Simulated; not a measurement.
Consider a 48-atom cell of (Zr,Si)O2 started in the monoclinic (baddeleyite) structure, site fractions Zr 0.812, Si 0.188, short-range order 0.00 in the first shell of the mixed sites (0 is random, a negative value favours unlike neighbours), space group P1 at the end. Its start:

```
CELL_PARAMETERS angstrom
     10.31792    -0.08402    -1.74232
     -0.10096    10.14450    -0.07613
     -0.00691    -0.03920     5.44383
ATOMIC_POSITIONS crystal
  Si 0.10249 0.23160 0.70704
  Zr 0.13485 0.73366 0.69633
  Zr 0.63697 0.21033 0.71130
  Zr 0.63007 0.72307 0.69684
  Si 0.37549 0.29088 0.29043
  Zr 0.36325 0.77344 0.28583
  Zr 0.85193 0.26546 0.30229
  Zr 0.85827 0.78140 0.27271
  Zr 0.34771 0.46309 0.74364
  Zr 0.36161 0.98632 0.80956
  Zr 0.85584 0.47773 0.78751
  Zr 0.88009 0.99048 0.81548
  Zr 0.15152 0.04426 0.25895
  Zr 0.12910 0.52241 0.18114
  Si 0.62278 0.01190 0.19563
  Zr 0.62932 0.51213 0.19214
  O  0.05123 0.12720 0.91026
  O  0.02105 0.60179 0.85070
  O  0.54135 0.07920 0.89844
  O  0.52492 0.57114 0.83590
  O  0.45327 0.37878 0.10502
  O  0.48523 0.90392 0.14011
  O  0.96207 0.40792 0.13893
  O  0.98331 0.92282 0.15387
  O  0.46036 0.31254 0.58094
  O  0.46668 0.84039 0.64030
  O  0.97140 0.34528 0.64311
  O  0.96982 0.85409 0.62990
  O  0.03343 0.17176 0.40755
  O  0.02954 0.66485 0.34793
  O  0.57492 0.12548 0.37587
  O  0.52117 0.64746 0.34360
  O  0.19678 0.35794 0.85565
  O  0.23076 0.88203 0.98983
  O  0.72193 0.36057 0.97396
  O  0.74685 0.85770 0.92190
  O  0.31831 0.14659 0.17534
  O  0.27136 0.62264 0.99884
  O  0.76192 0.09799 0.09876
  O  0.76463 0.61938 0.02545
  O  0.23604 0.13115 0.64547
  O  0.26556 0.62111 0.50980
  O  0.81026 0.14855 0.61942
  O  0.77071 0.63188 0.51626
  O  0.25457 0.38092 0.36604
  O  0.23397 0.88550 0.48286
  O  0.71915 0.38066 0.47188
  O  0.71617 0.90261 0.39927
```

These are PBE (plane waves to 420 eV, PAW) values and carry that method's errors. No spin–orbit coupling; PBE gaps are too small against experiment. Its k-point mesh 2×2×4, Fermi–Dirac width 0.01 eV.

Q: Predict the alloy's volume, bond lengths and gap.

A: 
| Item | Value |
|---|---|
| volume per atom | 11.71 Å³ |
| O–Zr bonds | 2.192 Å on average, from 1.999 to 2.762 (91) |
| O–Si bonds | 1.736 Å on average, from 1.644 to 1.836 (14) |
| check of the structure type | not passed: over a tenth of the atoms count other neighbours than the ideal type within 1.2 times their shortest bond (scaled by covalent radii), so no mixing enthalpy is given |
| PBE gap over the mesh and listed points off it | 3.65 eV |
